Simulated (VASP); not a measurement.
**PbSe: energy against the displacement of an atom**

PbSe (rock salt, Fm-3m, 27.584 Å³/atom and stress up to 0.08 GPa in the relaxed cell, cube axes along x, y and z) under a displacement u of the Se atom at (3.021, 3.021, 3.021) Å, one of 2 in the cell, and of all its periodic images, along (1, 1, 1). LDA in VASP (plane waves, PAW), 480 eV, 10×10×10 Γ-centred mesh, Gaussian smearing 0.05 eV; the cell and the other atoms are held.

Here q stands for square of the displacement and y for E less E0.

| square of the displacement (Å²) | E less E0 (meV/cell) |
|---|---|
| 0.0000 | 0.0 |
| 0.0004 | 0.1 |
| 0.0016 | 0.4 |
| 0.0049 | 1.4 |
| 0.0324 | ? |

Fit y of the 4 rows that show it with a straight line. Means: q 0.0017250, y 0.47. About the means, the sum of products is 0.0042625 and the sum of squares of q is 1.4827e-5; the slope is their ratio. Least squares gives y = -0.02 + 287·q. Residuals (row less fit): 0.02, 0.01, -0.04, 0.01; standard error 0.03 (degrees of freedom: 2). By inversion symmetry the energy is the same for u and −u. Twice the slope, 0.57 ± 0.02 eV/Å² (error of the fit only), is an effective force constant of this zone-centre displacement over the fitted range, not its harmonic limit: the force already grows faster than u, from 0.0094 eV/Å at q = 0.0004 to 0.048 eV/Å at q = 0.0049. The gap at L, a point of the mesh, is only 0.03 eV at u = 0, less than the smearing, and opens to 0.13 eV over these rows, so the curvature near zero is sensitive to mesh and smearing, neither of which was varied in this series.

Q: Predict the withheld y at q = 0.0324 from the fit, and compare with the calculation.

A: y = -0.02 + 287 × 0.0324 = 9.28 meV/cell. The calculation gives 13.5 meV/cell, 4.22 meV/cell above the prediction (31.3 % of the range of y in the table). The row lies outside the fitted rows, so this is an extrapolation. The scatter of the fitted rows lies at the last printed digit.

A polynomial of degree 2 through the 6 other runs of the series gives 14.2 there, so most of the miss is curvature that the fit leaves out. This level leaves no gap over 0.05 eV at displacement 0.000, 0.020 Å. Spin-orbit coupling is left out, which can shift these values for the heavy elements here. Rows are the converged runs of the series near zero and its far end, less any whose ions stayed unrelaxed beside relaxed ones; series whose fitted rows scatter by over a few per cent of the range, as at a crossing or softening among them, aren't shown in this form. Most that stay on the fit to the last digits aren't either.
